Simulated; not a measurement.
Band offsets of CdS less InP at a (10-10) junction, both in the wurtzite type (InP held in this type, which need not be the stable form) on the lattice of InP, plain interfaces, from a 4/4 superlattice relaxed at PBE. Every level ran on that geometry; hybrids on coarser meshes.

Levels used, each named beside its values: PBE (plane waves to 420 eV, PAW); r2SCAN (plane waves to 500 eV, PAW); HSE06 (plane waves to 420 eV, PAW). Geometries and values that name no level are of the first. Spin–orbit coupling is left out; PBE gaps are too small against experiment. Its k-point mesh 6×4×1, Fermi–Dirac width 0.01 eV. HSE06 ran on meshes of its own (5×3×3, 4×3×1); its edges and gaps are taken over the mesh and over extra points off it, mostly where PBE has its edges.

```csv
level,valence offset (eV),conduction offset (eV),alignment
PBE,-0.72,–,–
r2SCAN,-0.80,-0.23,type II
HSE06,?,?,–
```

### Question
Some entries are withheld; supply them.

### Answer

- HSE06, valence offset (eV): -0.98
- HSE06, conduction offset (eV): -0.16

Against the last row, PBE's valence offset differs by +0.26 eV (PBE less that row).
